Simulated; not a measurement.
A run: Ta with a change (biaxial strain −3.00 %, plane normal [001], relaxed out of plane); PBE, without spin-orbit coupling.

Input:

Input:
```yaml
crystal:
  lattice:
    - [3.2208412897, 0, 0]
    - [0, 3.2208412897, 0]
    - [1.6104206449, -1.6104206449, 1.685130881]
  atoms:
    - { symbol: Ta, position: [0, 0, 0] }
basis: { ecutwfc: 420, ecutrho_ratio: 4, xc_grid: 2, fft_grid_basis: typed }
kpoints: { mp_grid: { grid: [28, 28, 28] } }
hamiltonian:
  xc: pbe
  dispersion: none
  pseudopotentials: { kind: paw }
scf: { occupations: { method: fermi_dirac, width: 0.1 } }
relax: { f_tol: 0.005, max_steps: 50, cell: { stress_tol: 0.01, fix: [a, b, gamma] } }
output: { forces: true, stress: true }
checkpoint: { write: state.ck, write_every: 1000 }
```

Output (explanatory and most iteration lines left out):

```
Relaxation: its limit of steps is 50 (relax.max_steps)
Pseudopotential: Ta, paw, valence charge 13
Crystal: 1 atoms, lattice volume = 17.481 Å³
Basis set: ecut = 420 eV, 337 PW (Γ), exchange–correlation on 48×48×40 points (8 copies of the dense FFT grid, shifted against one another)
Bands: 11, of which v1, the nominal top of the filled ones, is band 7 counted from 1 (6 counted from 0)
Symmetry: 16 space group operations
Space group: I4/mmm (ITA 139), of the structure as read, at distance tolerance 2.6e-5 Å
k-points: 1639 of 21952
Functional: x = pbe(κ = 0.804, μ = 0.2195149727645171), c = pbe(β = 0.06672455060314922)
SCF iter   1: F=—  HF=-9932.239631 eV  |F-HF|=—  |Δ(HF+E_count)|=         —  Δρ=2.21e-3  dr2=2.56e-4  ethr=1.77e-3  ⟨swp⟩=5.2  Hψ=101223  notcnv=0
SCF iter   2: F=—  HF=-9932.239405 eV  |F-HF|=—  |Δ(HF+E_count)|=   2.27e-4  Δρ=9.87e-4  dr2=3.97e-5  ethr=1.97e-6  ⟨swp⟩=2.4  Hψ=40558  notcnv=0
SCF 1 converged in 6 iterations: F = -9932.239466 eV  dr2 = 2.70e-12
relax step   1: F+E_penalty+E_count = -9932.23946620 eV  Δ(F+E_penalty+E_count) = +0.000e0 eV  max|allowed force component| = 0.000e0 eV/Å  Δτ_max = 0.0000 Å  P = +9.936 GPa  Ω = 17.481 Å³  fix = [a, b, gamma]  reactions: a +11.757, b +11.757 GPa  (6 SCF iters, dr2 threshold 1.00e-7 eV, accepted)
[... steps on the carried basis left out ...]
relax step   6: F+E_penalty+E_count = -9932.24739309 eV  Δ(F+E_penalty+E_count) = +4.372e-7 eV  max|allowed force component| = 0.000e0 eV/Å  Δτ_max = 0.0000 Å  P = +4.999 GPa  Ω = 17.896 Å³  energy of the carried Pulay correction = -5.450e-7 eV  fix = [a, b, gamma]  reactions: a +7.498, b +7.498 GPa  (2 SCF iters, dr2 threshold 1.21e-9 eV, accepted)
Crystal: 1 atoms, lattice volume = 17.896 Å³
SCF iter   1: F=—  HF=-9932.247394 eV  |F-HF|=—  |Δ(HF+E_count)|=         —  Δρ=3.44e-6  dr2=8.21e-10  ethr=5.21e-8  ⟨swp⟩=3.1  Hψ=150398  notcnv=0
SCF iter   2: F=—  HF=-9932.247394 eV  |F-HF|=—  |Δ(HF+E_count)|=   5.06e-8  Δρ=1.72e-6  dr2=2.06e-10  ethr=6.32e-12  ⟨swp⟩=3.0  Hψ=31160  notcnv=0
SCF 7 converged in 4 iterations: F = -9932.247394 eV  dr2 = 2.59e-13
SCF converged after 4 iterations
Free energy (F): -9932.247394 eV
Internal energy: -9932.204182 eV  (E = F + TS)
E sigma→0 (E₀):  -9932.225788 eV
Entropy (-TS):   -0.043212 eV (-43.212 meV/atom)
Fermi energy:    18.811882 eV
--- Forces (eV/Å), atoms counted from 1 ---
  atom   1  Ta     0.00000000     0.00000000     0.00000000
--- Stress (GPa, compression-positive) ---
        7.497687      -0.000000      -0.000000
       -0.000000       7.497687       0.000000
       -0.000000       0.000000       0.000743
  P = ⅓ Tr σ = 4.9987 GPa (49.987 kbar)
--- Relaxed structure (5 steps of the walk, 4 accepted, 2 SCFs on fresh bases) ---
  cell:  # Å, volume = 17.8960 Å³
    - [3.2208412897, 3.5447624412080494e-22, -4.7783188458765277e-11]
    - [3.5447367757726834e-22, 3.2208412897, 4.778319083354512e-11]
    - [1.610420644875593, -1.610420644875593, 1.7251111607312097]
  atoms:
    - { symbol: Ta, position: [0.0, 0.0, 0.0] }
```

Stability against distortions was not tested. The final runs are not spin-polarised. The cell was made from Ta in the bcc (W type) structure (space group Im-3m, No. 229) by this change: biaxial strain −3.00 %, plane normal [001], relaxed out of plane.
